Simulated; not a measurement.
**Si with two functionals, electrons 1.0×10^21 cm⁻³**

Start from Si in the diamond structure (space group Fd-3m, No. 227; a = 5.470 Å).

(Cell as relaxed with PBE.)

Levels (PAW, earlier PAW set): PBE (420 eV, no spin-orbit coupling); r2SCAN (500 eV, spin-orbit coupling left out).

Each level relaxes its own structure.

```csv
base,PBE,r2SCAN
volume per atom,20.46 Å³,20.17 Å³
lattice parameter a,5.470 Å,5.444 Å
band gap,0.61 eV,0.78 eV
```

Modification: electrons 1.0×10^21 cm⁻³, on a uniform background at fixed cell.

```json
[
 {"quantity": "gap character", "PBE": "indirect, Γ → a point along ⟨100⟩, about 1.0 Å⁻¹ from Γ", "r2SCAN": "indirect, Γ → a point along ⟨100⟩, about 1.0 Å⁻¹ from Γ"},
 {"quantity": "gap between the host's bands", "PBE": "0.60 eV", "r2SCAN": "0.76 eV"},
 {"quantity": "Fermi level relative to the doped band's edge (positive inside the band; to 0.05 eV)", "PBE": "+0.25 eV", "r2SCAN": "+0.30 eV"}
]
```

PBE's gap between the host's bands lies 0.16 eV below r2SCAN's; the Fermi levels from the band edge are only one rounding step (0.05 eV) apart, which is no resolved difference; the two agree on the gap character. Neither level is exact; r2SCAN is the comparison here, not a measurement.

Charged cell with a jellium background: band edges are those of the host's band count, energies are not comparable with the neutral cell, and many-body gap narrowing is missing. Stability against distortions was not tested.
